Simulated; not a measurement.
Consider Cl vacancy in RbCl (Fm-3m), charge state +1. Method: PBE, PAW (plane waves to 420 eV).

Cell of 64 host sites held at the relaxed PBE lattice; the Γ point alone; Fermi-Dirac width 0.01 eV, spin-restricted; finite-size errors left in. Energies are static. The charge state is imposed; whether it is stable for some Fermi level was not computed. Forms of the defect that were not tried may lie lower.

Barriers: single points on a 2×2×2 k-point mesh shifted by half a step at the bands' geometries.

The only route run: a nearby Cl atom hops onto the vacant site; the atom moves 4.53 Å along (0.00, 0.48, 0.48) of the unit cell; the moving atom starts with neighbours 2 Rb at 3.30, 2 Rb at 3.37, 2 Rb at 3.41 Å and ends with 2 Rb at 3.29, Rb at 3.36, Rb at 3.37, 2 Rb at 3.42 Å. Its barrier is 0.60 eV. The program found a first-order saddle point. The defect has 12 equivalent sites to jump to, 4.74 Å away. Attempt frequency: take 10 THz as a typical guess.

**Question.** Estimate the defect's diffusion coefficient at 400 K, how far it wanders in 1 h, and how much an error of 0.1 eV in the barrier would matter.

**Answer.** kT = 0.0345 eV, so each jump happens at Γ = ν exp(−E/kT) = 1.0e13 × exp(−17.41) ≈ 2.7e+05 s⁻¹. For uncorrelated jumps in a cubic host D = z λ² Γ / 6 = 12 × (4.74e-8 cm)² × 2.7e+05 / 6 ≈ 1.2e-09 cm²/s. The root-mean-square distance is √(6Dt) ≈ 50 µm. An error of 0.1 eV changes D by a factor exp(0.1/kT) ≈ 18, and the distance by its square root. This is the isolated defect's own diffusivity; trapping, its concentration and zero-point motion are left out.
